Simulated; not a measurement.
**Response to strain in InAs**

The reference is InAs in the zinc blende structure (space group F-43m, No. 216; a = 6.0261 Å). Axes: x, y, z lie along the cube axes.

Strains are applied to the cell and any free atomic positions relax; under biaxial strain the out-of-plane vector relaxes too.

Level of theory: LDA/PAW, scalar-relativistic without spin-orbit coupling.

Candidates:
(a) biaxial strain −2.08 %, plane normal [111], relaxed out of plane
(b) biaxial strain −0.42 %, plane normal [111], relaxed out of plane
(c) biaxial strain +0.83 %, plane normal [111], relaxed out of plane
(d) biaxial strain −2.50 %, plane normal [111], relaxed out of plane

Notes on the quantities. energy relative to the base: free energy F.

Q: Order them by energy relative to the base, lowest first.

A: (b) biaxial strain −0.42 %, plane normal [111], relaxed out of plane (+0.4 meV/atom), (c) biaxial strain +0.83 %, plane normal [111], relaxed out of plane (+1.4 meV/atom), (a) biaxial strain −2.08 %, plane normal [111], relaxed out of plane (+9.4 meV/atom), (d) biaxial strain −2.50 %, plane normal [111], relaxed out of plane (+14 meV/atom)

The mesh was chosen for an insulator and is coarse for the gapless case. Whether these cells are dynamically stable was not tested. The final runs are not spin-polarised.
